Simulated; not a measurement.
Base system: Ta in the bcc (W type) structure (space group Im-3m, No. 229; relaxed with 0.1 eV smearing).

```
CELL_PARAMETERS angstrom
     -1.66023     1.66023     1.66023
      1.66023    -1.66023     1.66023
      1.66023     1.66023    -1.66023
ATOMIC_POSITIONS crystal
  Ta 0.00000 0.00000 0.00000
```

Cartesian axes are those of the cell as printed.

Calculations: DFT with PBE, PAW potentials and a 420 eV plane-wave cutoff, no spin-orbit coupling.

Strains are applied to the cell and any free atomic positions relax; under biaxial strain the out-of-plane vector relaxes too; under stress the whole cell relaxes.

One change was made to it. Results:

The energy goes up by 3.8 meV/atom; the volume per atom goes up by 0.103 Å³, from 18.30 Å³ to 18.41 Å³.

Question: Which of these changes matches the shifts?
A. isotropic strain −1.43 %
B. biaxial strain +0.61 %, plane normal [001], relaxed out of plane
C. isotropic strain −2.56 %
D. uniaxial stress, 3 GPa tension along x

Answer: D, uniaxial stress, 3 GPa tension along x. For comparison, the energy relative to the base in the other runs: biaxial strain +0.61 %, plane normal [001], relaxed out of plane gives +1.0 meV/atom; isotropic strain −2.56 % gives +70 meV/atom; isotropic strain −1.43 % gives +21 meV/atom.

Beyond what the load breaks, stability against distortions was not tested. All final runs are without spin polarisation.
